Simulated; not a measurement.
Pressure series in PbTiO3

Base system: PbTiO3 in the cubic perovskite structure (space group Pm-3m, No. 221).

```
CELL_PARAMETERS angstrom
      3.96654     0.00000     0.00000
      0.00000     3.96654     0.00000
      0.00000     0.00000     3.96654
ATOMIC_POSITIONS crystal
  Pb 0.00000 0.00000 0.00000
  Ti 0.50000 0.50000 0.50000
  O  0.00000 0.50000 0.50000
  O  0.50000 0.50000 0.00000
  O  0.50000 0.00000 0.50000
```

Cell and atoms are relaxed at each pressure.

Method: PBE/PAW, without spin-orbit coupling, earlier PAW set.

Before the change:

Band gap: 1.66 eV

Problem. The aim is a band gap between 1.02 eV and 1.14 eV. Which of these changes reaches it?
A. pressure −2 GPa
B. pressure 100 GPa
C. pressure 75 GPa
D. pressure 50 GPa

Solution. C, pressure 75 GPa. It gives 1.08 eV; pressure 50 GPa gives 1.28 eV; pressure 100 GPa gives 0.87 eV; pressure −2 GPa gives 1.67 eV. Changes not listed may reach it too

With Pb present, leaving out spin-orbit coupling can change the band edges. Load acts through the strain it causes; cell and atoms are relaxed under it. Whether these cells are dynamically stable was not tested. Competing high-pressure phases were not computed. All final runs are without spin polarisation. Many cubic perovskites are stable only at high temperature; tilts and polar distortions were not tested. This is not the structure that PbTiO3 has at room temperature and ambient pressure.
